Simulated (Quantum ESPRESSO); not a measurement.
**Sensitivity of a calculation on the (110) slab of Os (cut from a parent of space group no. 194; 10 atoms in the cell) to its settings**

```xyz
10
Lattice="4.2830 0.0000 0.0000 0.0000 4.7089 0.0000 0.0000 0.0000 15.4922" Properties=species:S:1:pos:R:3 pbc="T T T"
Os     3.2123     0.3924     5.0000
Os     1.0708     1.9620     5.0000
Os     3.2123     2.7468     6.3731
Os     1.0708     4.3165     6.3731
Os     3.2123     0.3924     7.7461
Os     1.0708     1.9620     7.7461
Os     3.2123     2.7468     9.1192
Os     1.0708     4.3165     9.1192
Os     3.2123     0.3924    10.4922
Os     1.0708     1.9620    10.4922
```

Base run A: LDA (PZ), GBRV 1.5 ultrasoft (LDA) pseudopotentials (Quantum ESPRESSO 7.5), self-consistent single point.

Its settings: ecutwfc = 40 Ry; ecutrho = 320 Ry; occupations = smearing; smearing = gaussian; degauss = 0.0073499 Ry; potentials = {Os: os_lda_v1.2.uspp.F.UPF}; K_POINTS = automatic 5 5 1 0 0 0; tefield = true; dipfield = true; edir = 3; emaxpos = 0.97; eopreg = 0.05; eamp = 0; conv_thr = 1e-09 Ry; mixing_beta = 0.2.

The starting cell comes from a database of computed structures (which also holds hypothetical and non-ambient phases and stackings), without a prior relaxation at this level. The slab is cut from that crystal, and its faces are unrelaxed. Its lattice was rescaled in the plane by a random factor within 2.5 % of one. Spin polarisation is off. In the base run, forces exceed 1 eV/Å.

ΔF is the free energy per atom less that of run A. A dash stands where there is no value to compare (another energy zero or no entropy term, no result, no spin, no clean gap, or a mesh too coarse for one). Total energies depend on the potentials, the functional and any Hubbard or dispersion term, so they are compared only between runs that share all of them.

Runs:
- B: K_POINTS: automatic 5 5 1 0 0 0 → automatic 4 4 1 0 0 0
- C: ecutrho: 320 Ry → 640 Ry
- D: K_POINTS: automatic 5 5 1 0 0 0 → automatic 10 9 1 0 0 0
- E: lattice scaled in the plane by 1.03; ecutwfc: 40 Ry → 24 Ry; ecutrho: 320 Ry → 192 Ry
- F: smearing: gaussian → fermi-dirac
- G: degauss: 0.0073499 Ry → 0.002205 Ry; K_POINTS: automatic 5 5 1 0 0 0 → automatic 6 6 1 0 0 0
- H: mixing_beta: 0.2 → 0.6
- I: pseudopotentials: {Os: os_lda_v1.2.uspp.F.UPF} → {Os: Os_pbe_v1.2.uspp.F.UPF}; input_dft: default → rvv10 [rVV10]
- J: mixing_ndim: default → 4
- K: conv_thr: 1e-09 Ry → 1e-07 Ry

| run | ΔF (meV/atom) | largest force (eV/Å) | k-points |
|---|---|---|---|
| A | 0.00 | 1.845 | 13 |
| B | 6.0 | 2.002 | 10 |
| C | 0.20 | 1.845 | 13 |
| D | 11.3 | 1.886 | 46 |
| E | 2297.3 | 2.936 | 13 |
| F | -13.8 | 1.829 | 13 |
| G | 18.6 | 1.864 | 20 |
| H | 0.00 | 1.845 | 13 |
| I | – | 1.119 | 13 |
| J | 0.00 | 1.845 | 13 |
| K | 0.00 | 1.844 | 13 |

Run D against A: The free energy goes up by 11.3 meV/atom and the largest force goes from 1.845 to 1.886 eV/Å.

Run G against A: The free energy rises by 18.6 meV/atom and the largest force goes from 1.845 to 1.864 eV/Å.

Run I against A: The largest force goes from 1.845 to 1.119 eV/Å.
